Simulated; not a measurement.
A structure of TiSe2 on TaSe2 (TaSe2 trigonal-prismatic (1H); TiSe2 octahedral (1T); layers strained to one cell) off equilibrium:

```yaml
crystal:
  lattice:
    - [3.43743, 0.00000, 0.00000]
    - [-1.71871, 2.97690, 0.00000]
    - [0.00000, 0.00000, 27.56000]
  atoms:
    - { symbol: Se, position: [0.66667, 0.33333, 0.32656] }
    - { symbol: Ta, position: [0.33333, 0.66667, 0.38752] }
    - { symbol: Se, position: [0.66667, 0.33333, 0.44848] }
    - { symbol: Se, position: [0.33333, 0.66667, 0.56096] }
    - { symbol: Ti, position: [0.66667, 0.33333, 0.61720] }
    - { symbol: Se, position: [0.00000, 0.00000, 0.67344] }
```

The numbers are results of PBE (plane waves to 420 eV, PAW), not measurements. Scalar-relativistic, without spin–orbit coupling; the runs are not spin-polarised. Its k-point mesh 15×15×1, Fermi–Dirac width 0.05 eV. A dipole correction is on.

### Question
What forces act on the atoms (eV/Å, in the order given)?

### Answer
```json
[
 {"atom": "Se1", "Fx": "0.000", "Fy": "0.000", "Fz": "-0.154"},
 {"atom": "Ta2", "Fx": "0.000", "Fy": "0.000", "Fz": "0.049"},
 {"atom": "Se3", "Fx": "0.000", "Fy": "0.000", "Fz": "-0.058"},
 {"atom": "Se4", "Fx": "0.000", "Fy": "0.000", "Fz": "-0.331"},
 {"atom": "Ti5", "Fx": "0.000", "Fy": "0.000", "Fz": "-0.016"},
 {"atom": "Se6", "Fx": "0.000", "Fy": "0.000", "Fz": "0.510"}
]
```
